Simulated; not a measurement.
Input:

```yaml
crystal:
  lattice:
    - [3.18693, 0.00000, 0.00000]
    - [0.00000, 3.18693, 0.00000]
    - [1.59347, 1.59347, 2.25350]
  atoms:
    - { symbol: Ga, position: [0.00000, 0.00000, 0.00000] }
    - { symbol: N, position: [0.25000, 0.75000, 0.50000] }
```

Space group of this cell: F-43m, zinc blende. The cell is taken as given; by r2SCAN its mean pressure is -1.2 GPa.

Method: r2SCAN (plane waves, PAW).

The current runs along the normal of the first two printed vectors; no spin-orbit coupling. Scaled by the factor s: all lengths (ions clamped). Meshes 14×14×14 and 10×10 across the current in all rows.

```
s     mean pressure (GPa)  band gap (eV)
----  -------------------  -------------
0.98                 12.1              ?
1.00                 -1.2           2.13
1.02                -11.2           1.73
```

**Question.** Take the slope of the band gap against ln s from the two given rows, extrapolate to s = 0.98, and say what the run there gives.

**Answer.** Slope = (1.73 − 2.13) / ln 1.02 = -20.2 eV. The line gives 2.13 + (-20.2) × ln 0.98 = 2.54 eV. The run gives 2.53 eV, on the line within the rounding of the gaps.
